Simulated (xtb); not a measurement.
xtb 6.7.1, GFN2-xTB: Fe(NMe2)(nacnac) (CC1=CC(C)=[N](C)->[Fe]([N](C)C)[N]1C), charge 0, multiplicity 5, 32 atoms. The geometry is a generated start, not checked to be a minimum at this level.

```
Item                       Value
-----------------  -------------
run flags                 --grad
method                  GFN2-xTB
--acc                1 (default)
--etemp (K)        300 (default)
basis functions               77
valence electrons             78
```

Charge 0 and multiplicity 5 are set for this test and not shown to be the ground state. GFN-xTB has no spin term: --uhf 4 sets the occupations alone.

One run each on 1 thread. Values of broydamp tried: 0.02, 0.05, 0.1, 0.2, 0.4 (default), 0.6, 0.8, 1.

Q: Predict the course of the SCC iterations along this series.

A: Fewest SCC iterations, within one of each other: 0.2 with 16, 0.4 (default) with 17, 0.8 with 17. The count rises to 29 at 0.02. All converge to one solution.

```csv
broydamp,SCC iterations,end
0.02,29,same solution
0.05,24,same solution
0.1,18,same solution
0.2,16,same solution
0.4 (default),17,same solution
0.6,18,same solution
0.8,17,same solution
1,19,same solution
```
